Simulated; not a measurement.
Base system: GaN in the zinc blende structure (space group F-43m, No. 216).

```yaml
crystal:
  lattice:
    - [0.00000, 2.24908, 2.24908]
    - [2.24908, 0.00000, 2.24908]
    - [2.24908, 2.24908, 0.00000]
  atoms:
    - { symbol: N, position: [0.75000, 0.75000, 0.75000] }
    - { symbol: Ga, position: [0.00000, 0.00000, 0.00000] }
```

Levels (PAW, earlier PAW set): r2SCAN (500 eV, without spin-orbit coupling); HSE06 (420 eV, no spin-orbit coupling).

Its gap is 2.17 eV with r2SCAN and 3.00 eV with HSE06.

It is then changed as follows: B replaces 25.0 % of the Ga, ordered in a cell of 8 atoms (starting symmetry Amm2) and fully relaxed.

With r2SCAN the gap becomes 2.56 eV.

Q: If the HSE06 correction stayed the same, what would the HSE06 gap be, and what does the HSE06 run give?

A: A rigid correction of +0.83 eV gives 3.39 eV. The HSE06 run gives 3.40 eV, so the two effects roughly add.

Single points use the geometry relaxed with r2SCAN. These are small ordered cells, not random alloys; other orderings at the same x differ. Whether these cells are dynamically stable was not tested. This is not the structure that GaN has at room temperature and ambient pressure.
